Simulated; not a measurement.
Subject: the strain energy of CuI, cell A over cell B. The value is E(A) − E(B), in meV per atom.

A: CuI (wurtzite, P6₃mc), 4 atoms in the cell, strained: lattice held at the given values; this is a cell whose start was taken from, or built on, an entry of a structure database, and that this text hasn't matched to a measured one; spin state with PBE: run without spin, k-point mesh 8×8×5 on the run's own vectors.
```
CuI
1.0
    4.41345     0.00000     0.00000
   -2.20672     3.82216     0.00000
    0.00000     0.00000     6.84859
Cu I
2 2
Direct
  0.66667   0.33333   0.87986
  0.33333   0.66667   0.37986
  0.66667   0.33333   0.49514
  0.33333   0.66667   0.99514
```

B: CuI (wurtzite, P6₃mc), 4 atoms in the cell, strained: lattice held at the given values; this is a cell whose start was taken from, or built on, an entry of a structure database, and that this text hasn't matched to a measured one; spin state with PBE: run without spin, k-point mesh 8×8×4 on the run's own vectors.
```yaml
crystal:
  lattice:
    - [4.24370, 0.00000, 0.00000]
    - [-2.12185, 3.67515, 0.00000]
    - [0.00000, 0.00000, 6.98836]
  atoms:
    - { symbol: Cu, position: [0.66667, 0.33333, 0.87374] }
    - { symbol: Cu, position: [0.33333, 0.66667, 0.37374] }
    - { symbol: I, position: [0.66667, 0.33333, 0.50126] }
    - { symbol: I, position: [0.33333, 0.66667, 0.00126] }
```

Computed with an electronic-structure code (plane waves, PAW), the program's default PAW set, cutoff 420 eV, 500 eV for r2SCAN. The structures are at rest with PBE, within the held lattices; other levels are single points on them. HSE06 runs on coarser k-point meshes, mended by the PBE difference between the two meshes. Neutral cells; Fermi-Dirac smearing of at most 0.05 eV in the solids, energies taken to zero width. The lattices are those relaxed with PBE or held as stated, so at other levels the solids can be strained, which adds to the spread. A dispersion term (D3(BJ), or D4 for r2SCAN) was computed beside these levels and is taken off wherever the name lacks it. The PAW files were made for PBE and serve at the other functionals too. Space groups of crystals are read within 0.01 Å. Static lattices, no vibrational contributions. Spin-orbit coupling is left out. The d electrons get no Hubbard U.

Levels: PBE, PBEsol, RPBE, r2SCAN, HSE06, HSE06+D3(BJ).

Q: Say for each level which of the two is the more stable.

A: CuI (wurtzite, P6₃mc) (B): PBE (8), PBEsol (37), r2SCAN (20), HSE06 (3), HSE06+D3(BJ) (31); CuI (wurtzite, P6₃mc) (A): RPBE (-13) (values in meV/atom; within 2 meV/atom of zero counts as too close to call). The levels shown span 50 meV/atom, from RPBE (-13) to PBEsol (37). They disagree on the sign.

The program is a code for electronic structure.
